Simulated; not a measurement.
Rock-salt ZnO (high-pressure phase), treated with LDA (PAW).

Numerical settings: plane-wave cutoff 520 eV, 14×14×14 k mesh, Fermi–Dirac smearing 0.01 eV, scalar-relativistic PAW data made under PBE.

Response to compression and expansion:

| V (Å³/atom) | P (GPa) | direct gap at Γ (eV) | smallest gap on the k mesh (eV) |
|---|---|---|---|
| 8.782 | 14.80 | 3.269 | 1.444 |
| 8.969 | 9.31 | 3.060 | 1.329 |
| 9.155 | 4.40 | 2.861 | 1.220 |
| 9.342 | 0.00 | 2.672 | 1.115 |
| 9.529 | -3.93 | 2.493 | 1.015 |
| 9.716 | -7.46 | 2.322 | 0.920 |
| 9.903 | -10.61 | 2.159 | 0.829 |

The fundamental gap (1.12 eV at the equilibrium volume, with added k points) lies elsewhere than Γ–Γ.

Note: the relaxation could not lower the start's symmetry, so the cell can be a saddle point above a distorted one.
